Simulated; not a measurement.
N on the 1x1 (100) surface of rock-salt TiN (cut with top plane N + Ti), one in a 2x2 cell, started at the site 'top N'

Computed with PBE (plane waves to 420 eV, PAW).

Set-up: 33 atoms, 6.5 Å thick at the start under the adsorbate (thin: gaps and levels are the slab's own); mesh 5x5x1; 0.1 eV smearing; dipole correction on; 16 atoms held, the rest relaxed; held to the start's symmetry, so lower structures may exist; spin-polarised, no spin-orbit, no U, no dispersion correction. The starting moment vanished. At the end it is bonded to N + 4 Ti. In PBE this state lies 0.07 eV over the lowest of the starts that converged ('bridge N-Ti (span 2.1 Å)', where the adsorbate paired with a surface N atom).

```json
{
  "energy of the end state, in which the adsorbate paired with a surface N atom, against ½ N2(g)": "1.45 eV",
  "work_function_of_the_top_face": "3.89 eV",
  "change_of_the_work_function": "1.07 eV",
  "change_of_the_step_from_the_bottom_to_the_top_vacuum_level_against_the_clean_slab": "1.03 eV",
  "energy_released_by_relaxation": "0.93 eV",
  "height of the binding atom over the mean of the host atoms within 0.3 Å of the top one": "1.145 Å",
  "magnetic_moment_of_the_cell": "0.00 μB",
  "largest_move_of_a_host_atom": "0.28 Å",
  "cost": "very roughly 16 core-minutes"
}
```

A negative adsorption energy means that the adsorbate is more stable on the surface than in its reference.
